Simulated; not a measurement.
AlAs, response to strain

Take AlAs in the zinc blende structure (space group F-43m, No. 216; a = 5.675 Å) as the base. Axes: x, y, z lie along the cube axes.

Strains are applied to the cell and any free atomic positions relax.

Level of theory: PBEsol, PAW, 420 eV (without spin-orbit coupling).

Candidates:
(a) isotropic strain −5.69 %
(b) uniaxial strain ε_yy = −2.45 %
(c) uniaxial strain ε_yy = +0.55 %
(d) isotropic strain −3.88 %
(e) tensor shear ε_xz = +3.36 %

Base values:

* **Band gap**: 1.34 eV

### Question
Order them by band gap, lowest first.

### Answer
(e) tensor shear ε_xz = +3.36 % (0.83 eV), (a) isotropic strain −5.69 % (1.00 eV), (d) isotropic strain −3.88 % (1.12 eV), (b) uniaxial strain ε_yy = −2.45 % (1.14 eV), (c) uniaxial strain ε_yy = +0.55 % (1.34 eV)

Gaps are read on the SCF mesh and a high-symmetry path. No phonon test of stability was made.
